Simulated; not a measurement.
# Worked example: self-consistent single point of MnCuO2 (Cm, 4 atoms in the cell) in the unnamed code

Level of theory: LDA (PW92)+U, default PAW files made with PBE (plane waves; the unnamed code).

This input was run:

Unnamed-code input:
```yaml
# MnCuO2
crystal:
  lattice:
    - [2.77368200, -1.43915300, 0.00000000]
    - [2.77368200, 1.43915300, 0.00000000]
    - [-1.41113900, 0.00000000, 5.67229200]
  atoms:
    - { symbol: Mn, position: [0.00224200, 0.00224200, 0.00881500], spin: 4.0 }
    - { symbol: Cu, position: [0.50000000, 0.50000000, 0.50000000] }
    - { symbol: O, position: [0.59504000, 0.59504000, 0.82003000] }
    - { symbol: O, position: [0.40496000, 0.40496000, 0.17997000] }
basis:
  ecutwfc: 420.0
kpoints:
  mp_grid: { grid: [8, 8, 4] }
hamiltonian:
  xc: lda
  pseudopotentials: { kind: paw }
  hubbard:
    sites:
      - { species: Mn, l: d, u_eff: 3.9 }
    projectors: ortho-atomic
magnetization:
  spin_polarized: true
scf:
  occupations: { method: gaussian, width: 0.1 }
output:
  forces: true
  eigenvalues: true
  stress: true
```

The program printed (abridged):

```
WARN dft: RAYON_NUM_THREADS=1 ignored (pool sized by the plan → 1); use --threads N
Pseudopotentials: kind: paw
Pseudopotential: Mn, paw, valence charge 15
Pseudopotential: Cu, paw, valence charge 19
Pseudopotential: O, paw, valence charge 6
Crystal: 4 atoms, lattice volume = 45.285 Å³
Basis set: ecut = 420 eV, 883 PW (Γ)
Bands: 30, of which v1, the nominal top of the filled ones, is band 23 counted from 1 (22 counted from 0)
Symmetry: 2 space group operations
Space group: Cm (ITA 8), of the structure as read, at distance tolerance 3.6e-5 Å
Magnetic group: BNS 8.32 (UNI 39), of the structure as read, at distance tolerance 3.6e-5 Å
k-points: 78 of 256 (time reversal used)
PAW frozen core: Mn, regenerated for the run's functional, and the local potential with it
PAW frozen core: Cu, regenerated for the run's functional, and the local potential with it
PAW frozen core: O, regenerated for the run's functional, and the local potential with it
Initial density: superposition of atomic densities (chi_scale 0.1, normalization cell, long waves kept (reshape's long-wave potential 0.20 eV rms))
Starting moments: Σ|m| = 4 μB on 1 of 4 sites
Initial wavefunctions: pseudopotential atomic-orbital guess
Eigensolver: davidson
Functional: x = slater, c = lda
SCF iter   1: F=—  HF=-11506.073458 eV  |F-HF|=—  |Δ(HF+E_count)|=         —  Δρ=1.11e-1 (↑1.11e-1 ↓7.61e-2)  dr2=1.50e1  dr2_m=2.82e-1  M=4.019 μB ∫|m|=4.341 μB  β_m=1.00  ethr=3.10e-3  ⟨swp⟩=4.8  Hψ=15780  notcnv=0
all-band conjugate gradients solve this SCF's bands
preconditioner: auto → Kerker (q_TF=auto, 2.735 Å⁻¹)
spin=Collinear: Kerker preconditioning applied to the charge; magnetization (m = ρ↑ − ρ↓) channel mixes plain (no charge-response kernel on spin).
SCF iter   2: F=—  HF=-11504.927024 eV  |F-HF|=—  |Δ(HF+E_count)|=    1.15e0  Δρ=4.50e-2 (↑4.50e-2 ↓2.11e-2)  dr2=8.52e-1  dr2_m=1.83e-1  M=4.000 μB ∫|m|=4.292 μB  β_m=1.00  ethr=3.10e-3  ⟨swp⟩=2.8  Hψ=10232  notcnv=0  defer=200
SCF iter   3: F=—  HF=-11504.862007 eV  |F-HF|=—  |Δ(HF+E_count)|=   6.50e-2  Δρ=2.14e-2 (↑2.14e-2 ↓1.44e-2)  dr2=2.88e-1  dr2_m=1.13e-2  M=4.000 μB ∫|m|=4.371 μB  β_m=1.00  ethr=1.85e-3  ⟨swp⟩=2.3  Hψ=7972  notcnv=0  defer=214
   [... lines left out ...]
iter 16 met the thresholds in force, and the SCF goes on: an eigenvalue changes by 0.84 meV, over its tolerance of 0.50 meV (output.eigenvalues, Limitations)
SCF iter  16: F=-11505.120551 eV  HF=-11505.120551 eV  |F-HF|=1.95e-8  |Δ(HF+E_count)|=   3.06e-9  Δρ=4.34e-6 (↑4.34e-6 ↓2.77e-6)  dr2=1.56e-8  dr2_m=6.24e-10  M=4.000 μB ∫|m|=4.224 μB  β_m=1.00  ethr=1.20e-10  ⟨swp⟩=2.0  Hψ=13675  notcnv=0
Mixer restart at iter 16: flushing history
SCF iter  17: F=-11505.120550 eV  HF=-11505.120551 eV  |F-HF|=6.31e-7  |Δ(HF+E_count)|=   8.56e-8  Δρ=2.33e-5 (↑2.33e-5 ↓1.56e-5)  dr2=5.68e-7  dr2_m=8.55e-9  M=4.000 μB ∫|m|=4.224 μB  β_m=1.00  ethr=3.39e-11  ⟨swp⟩=2.6  Hψ=8217  notcnv=0  κ⁻¹=1.0e0(r=1)
SCF iter  18: F=-11505.120551 eV  HF=-11505.120551 eV  |F-HF|=4.47e-9  |Δ(HF+E_count)|=   8.83e-8  Δρ=1.70e-6 (↑1.70e-6 ↓1.65e-6)  dr2=4.25e-9  dr2_m=2.52e-11  M=4.000 μB ∫|m|=4.224 μB  ethr=3.39e-11  ⟨swp⟩=2.0  Hψ=15289  notcnv=0
SCF 1 converged in 18 iterations: F = -11505.120551 eV  dr2 = 4.25e-9
SCF converged after 18 iterations
an eigenvalue changed by more than its tolerance at an iteration that met the thresholds in force, so the SCF went on 2 times, its first undamped step at …
Magnetization: 4.0000 μB (25.0000 up, 21.0000 down)
Absolute magnetization: 4.2326 μB (∫|ρ↑−ρ↓|, with the PAW one-centre terms)
Spin contamination: 0.1086 ħ² per cell (⟨S²⟩ above its minimum at these occupations)
Per-site moments (μB) at R_I (Å): [(3.3563662254217865, 0.785261704848026), (-0.036006346352845095, 0.7494620730553596), (-0.007838867812390236, 0.74946207305536), (0.0069362048123688515, 0.7494620730553596)]
Free energy (F): -11505.120551 eV
Harris-Foulkes:  -11505.120551 eV  (|F-HF|=4.47e-9)
Internal energy: -11505.120278 eV  (E = F + TS)
E sigma→0 (E₀):  -11505.120415 eV
Entropy (-TS):   -0.000273 eV (-0.068 meV/atom)
Fermi energy:    11.046105 eV
--- Per-component energies (eV) ---
  E_band       = -761.110432
  E_kinetic    = 945.849356
  E_local      = -7584.151704  (includes V_loc(G=0)·N_el)
  E_nonlocal   = 747.383542
  E_hartree    = 3202.577749
  E_xc         = -343.373918
  E_vxc        = -442.609245  (∫ρ·V_xc dr)
  E_hubbard    = 1.575297  (on-site DFT+U / exact-exchange correction)
  E_vhub       = -6.967809  (the Hubbard potential's part of the band-sum identity)
  E_paw        = -3131.896671  (= ΣΔE_a)
  E_vpaw       = -825.774573  (= ΣTr[D̂ρ^β])
  E_aug_tail   = 0.005101  (compensation charges beyond the density's cutoff)
  E_ewald      = -5344.116486
  E_core_change = 1.027456  (= ΣΔE_core)
  E_smearing   = -0.000273  (= −TS)
  E_closure    = -0.000000  (closes the sum)
  Σ components = -11505.120551   (vs F -11505.120551, Δ=0.00e0)
--- Forces (eV/Å), atoms counted from 1 ---
  atom   1  Mn     0.39066043    -0.00000000    -1.07399924
  atom   2  Cu    -0.02055296     0.00000000     0.21018170
  atom   3  O     -0.12268109    -0.00000000     0.02790200
  atom   4  O     -0.24742993     0.00000000     0.83591225
  max |Σ_I F_I| component: 3.54e-6 eV/Å
--- Stress (GPa, compression-positive) ---
       -0.970204       0.000000      -0.567819
        0.000000       0.385832      -0.000000
       -0.567816      -0.000000      -6.518775
  P = ⅓ Tr σ = -2.3677 GPa (-23.677 kbar)
  The stress holds the Pulay correction. Without it, at fixed plane waves, as pw.x and ABINIT print it: P = -3.1259 GPa
--- Band table (eV; the first three rows and the last of 156) ---
  k-point 0 ↑: bands = ["-100.3246", "-70.5905", "-58.3490", "-58.0736", "-58.0333", "-39.7544", "-39.7137", "-39.4562", "-9.1380", "-7.5169", "1.9115", "3.4584", "4.2180", "5.9485", "6.1519", "6.6699", "6.9247", "7.4475", "8.0143", "8.0817", [...]
  k-point 1 ↑: bands = ["-100.3246", "-70.5905", "-58.3490", "-58.0736", "-58.0333", "-39.7545", "-39.7137", "-39.4562", "-9.0668", "-7.6305", "2.2491", "3.4850", "4.2534", "5.7572", "6.0604", "6.1597", "6.9056", "7.5481", "7.5904", "7.8139", [...]
  k-point 2 ↑: bands = ["-100.3245", "-70.5905", "-58.3491", "-58.0736", "-58.0333", "-39.7545", "-39.7137", "-39.4562", "-8.9838", "-7.7549", "2.7004", "3.5236", "4.2906", "5.0513", "6.0070", "6.1697", "7.0279", "7.3091", "7.3187", "7.8325", [...]
  k-point 77 ↓: bands = ["-100.3727", "-66.4302", "-58.4066", "-58.1245", "-58.0700", "-35.8926", "-35.8516", "-35.1481", "-7.9811", "-7.5690", "4.0110", "4.1051", "5.6892", "6.0464", "6.4059", "6.8602", "7.9809", "9.2530", "9.2799", "9.5384", [...]
Occupation matrices written to occupation_matrices
```

The run converged in 18 iterations.

The starting cell comes from a database of computed structures (which also holds hypothetical and non-ambient phases and stackings), without a prior relaxation at this level. Its lattice was rescaled by up to half a per cent. One atom was moved a little off its site on purpose. With one magnetic atom in the cell only a parallel order is possible. With U or open f shells several self-consistent states can exist. Forces in this geometry exceed 1 eV/Å. The unnamed code's pressure includes its estimate of the finite-basis (Pulay) stress. Without the estimate this run gives -3.13 GPa.

These are the values that this program gave, and no reference: magnets with a U can end in a higher state.

Cost on one core of a shared machine: roughly 30 s.
